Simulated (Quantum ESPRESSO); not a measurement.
**A self-consistent single point of SrC₂ (C2/c, 6 atoms in the cell) with Quantum ESPRESSO**

Method of the run: LDA (PZ), GBRV 1.5 ultrasoft (LDA) pseudopotentials (plane waves; Quantum ESPRESSO 7.5).

Input as run:

```fortran
&control
  calculation = 'scf',
  prefix = 'pwscf',
  outdir = './out',
  pseudo_dir = './',
  tprnfor = .true.,
  tstress = .true.,
/
&system
  ibrav = 0,
  nat = 6,
  ntyp = 2,
  ecutwfc = 40,
  ecutrho = 200,
  occupations = 'fixed',
  nbnd = 22,
/
&electrons
  conv_thr = 1.0d-10,
/
ATOMIC_SPECIES
Sr    87.6200  sr_lda_v1.uspp.F.UPF
C     12.0110  c_lda_v1.2.uspp.F.UPF
ATOMIC_POSITIONS crystal
Sr    0.17883000    0.82117000    0.75000000
Sr    0.82117000    0.17883000    0.25000000
C     0.42227000    0.12839000    0.55761000
C     0.57773000    0.87161000    0.44239000
C     0.87161000    0.57773000    0.94239000
C     0.12839000    0.42227000    0.05761000
K_POINTS automatic
6 6 3  0 0 0
CELL_PARAMETERS angstrom
   3.52913000    -2.21583500     0.00000000
   3.52913000     2.21583500     0.00000000
  -2.38547000     0.00000000     7.41439300
```

Output (repeated stretches shortened):

```
     Message from routine setup:
     using ibrav=0 with symmetry is DISCOURAGED, use correct ibrav instead
     G-vector sticks info
     --------------------
     sticks:   dense  smooth     PW     G-vecs:    dense   smooth      PW
     Sum         881     707    215                37303    26731    4507

     bravais-lattice index     =            0
     lattice parameter (alat)  =       7.8747  a.u.
     unit-cell volume          =     782.5413 (a.u.)^3
     number of atoms/cell      =            6
     number of atomic types    =            2
     number of electrons       =        36.00
     number of Kohn-Sham states=           22
     kinetic-energy cutoff     =      40.0000  Ry
     charge density cutoff     =     200.0000  Ry
     scf convergence threshold =      1.0E-10
     mixing beta               =       0.7000
     number of iterations used =            8  plain     mixing
     Exchange-correlation= SLA  PZ   NOGX NOGC
                           (   1   1   0   0   0   0   0)

     crystal axes: (cart. coord. in units of alat)
               a(1) = (   0.846904  -0.531746   0.000000 )
               a(2) = (   0.846904   0.531746   0.000000 )
               a(3) = (  -0.572454   0.000000   1.779271 )

     reciprocal axes: (cart. coord. in units 2 pi/alat)
               b(1) = (  0.590386 -0.940299  0.189948 )
               b(2) = (  0.590386  0.940299  0.189948 )
               b(3) = ( -0.000000  0.000000  0.562028 )

     ./sr_lda_v1.uspp.F.UPF
     Pseudo is Ultrasoft + core correction, Zval = 10.0
     Using radial grid of  883 points,  6 beta functions with:
     Q(r) pseudized with  6 coefficients,  rinner =    1.400   1.400   1.400
                                                       1.400   1.400

     ./c_lda_v1.2.uspp.F.UPF
     Pseudo is Ultrasoft + core correction, Zval =  4.0
     Using radial grid of  721 points,  4 beta functions with:
     Q(r) pseudized with  8 coefficients,  rinner =    1.100   1.100   1.100

     atomic species   valence    mass     pseudopotential
     Sr               10.00    87.62000     Sr( 1.00)
     C                 4.00    12.01100     C ( 1.00)

      4 Sym. Ops., with inversion, found ( 2 have fractional translation)

   Cartesian axes

     site n.     atom                  positions (alat units)
         1        Sr     tau(   1) = (   0.4175636   0.3415615   1.3344535  )
         2        Sr     tau(   2) = (   0.7037906  -0.3415615   0.4448178  )
         3        C      tau(   3) = (   0.1471502  -0.1562694   0.9921395  )
         4        C      tau(   4) = (   0.9742041   0.1562694   0.7871318  )
         5        C      tau(   5) = (   0.6879771  -0.1562694   1.6767675  )
         6        C      tau(   6) = (   0.4333771   0.1562694   0.1025038  )

     number of k points=    34
                       cart. coord. in units 2pi/alat
        k(    1) = (   0.0000000   0.0000000   0.0000000), wk =   0.0185185
        k(    2) = (   0.0000000   0.0000000   0.1873426), wk =   0.0370370
        k(    3) = (   0.0983976   0.1567165   0.0316580), wk =   0.0740741
   [... 31 lines left out ...]

     Dense  grid:    37303 G-vectors     FFT dimensions: (  36,  36,  72)

     Smooth grid:    26731 G-vectors     FFT dimensions: (  32,  32,  60)

     Initial potential from superposition of free atoms

     starting charge      35.9458, renormalised to      36.0000

     negative rho (up, down):  1.287E-01 0.000E+00

     Self-consistent Calculation

     iteration #  1     ecut=    40.00 Ry     beta= 0.70
     Davidson diagonalization with overlap
     ethr =  1.00E-02,  avg # of iterations =  2.0

     negative rho (up, down):  1.301E-01 0.000E+00

     total energy              =    -185.93492089 Ry
     estimated scf accuracy    <       1.45479650 Ry

     iteration #  2     ecut=    40.00 Ry     beta= 0.70
     Davidson diagonalization with overlap
     ethr =  4.04E-03,  avg # of iterations =  3.4

     negative rho (up, down):  1.328E-01 0.000E+00

     total energy              =    -186.34570871 Ry
     estimated scf accuracy    <       0.61219578 Ry

     iteration #  3     ecut=    40.00 Ry     beta= 0.70
     Davidson diagonalization with overlap
     ethr =  1.70E-03,  avg # of iterations =  2.0

     negative rho (up, down):  1.339E-01 0.000E+00

     total energy              =    -186.46997223 Ry
     estimated scf accuracy    <       0.00383159 Ry

   [... 7 blocks of this kind left out ...]

     iteration # 11     ecut=    40.00 Ry     beta= 0.70
     Davidson diagonalization with overlap
     ethr =  6.09E-12,  avg # of iterations =  2.0

     negative rho (up, down):  1.336E-01 0.000E+00

     total energy              =    -186.47366569 Ry
     estimated scf accuracy    <          1.9E-10 Ry

     iteration # 12     ecut=    40.00 Ry     beta= 0.70
     Davidson diagonalization with overlap
     ethr =  5.22E-13,  avg # of iterations =  3.9

     negative rho (up, down):  1.336E-01 0.000E+00

     End of self-consistent calculation

          k = 0.0000 0.0000 0.0000 (  3351 PWs)   bands (ev):

   -28.6683 -28.6561 -11.0697 -10.7057 -10.6566 -10.6435 -10.6403 -10.6236
    -7.8388  -7.3766   0.4842   1.7611   2.3505   2.8585   3.1363   3.1561
     3.5624   3.7747   7.2529   8.1497   8.4822   8.8599

          k = 0.0000 0.0000 0.1873 (  3329 PWs)   bands (ev):

   -28.6653 -28.6591 -10.9874 -10.8076 -10.6512 -10.6512 -10.6312 -10.6283
    -7.7149  -7.4849   0.7331   1.3498   2.3803   2.7477   3.0428   3.3618
     3.5957   3.8865   7.5000   8.1932   8.4698   8.6339

   [... 32 blocks of this kind left out ...]

     highest occupied, lowest unoccupied level (ev):     4.0234    6.1234

!    total energy              =    -186.47366569 Ry
     estimated scf accuracy    <          2.3E-13 Ry

     The total energy is the sum of the following terms:
     one-electron contribution =     -39.81555608 Ry
     hartree contribution      =      32.33977545 Ry
     xc contribution           =     -50.37757435 Ry
     ewald contribution        =    -128.62031071 Ry

     convergence has been achieved in  12 iterations

     negative rho (up, down):  1.336E-01 0.000E+00

     Forces acting on atoms (cartesian axes, Ry/au):

     atom    1 type  1   force =     0.00000000   -0.00100340    0.00000000
     atom    2 type  1   force =     0.00000000    0.00100340    0.00000000
     atom    3 type  2   force =    -0.00114532    0.00474975    0.00585178
     atom    4 type  2   force =     0.00114532   -0.00474975   -0.00585178
     atom    5 type  2   force =     0.00114532    0.00474975   -0.00585178
     atom    6 type  2   force =    -0.00114532   -0.00474975    0.00585178

     Total force =     0.015313     Total SCF correction =     0.000000

     negative rho (up, down):  1.336E-01 0.000E+00
          total   stress  (Ry/bohr**3)                   (kbar)     P=      -35.12
  -0.00025461   0.00000000  -0.00000729          -37.45        0.00       -1.07
   0.00000000  -0.00023393  -0.00000000            0.00      -34.41       -0.00
  -0.00000729   0.00000000  -0.00022766           -1.07        0.00      -33.49

   JOB DONE.
```

The run converged in 12 iterations.

The starting cell comes from a database of computed structures (which also holds hypothetical and non-ambient phases and stackings), without a prior relaxation at this level. With a pressure of about -4 GPa the cell is away from its equilibrium volume at this level.

Cost on one core of a shared machine: roughly 40 s.
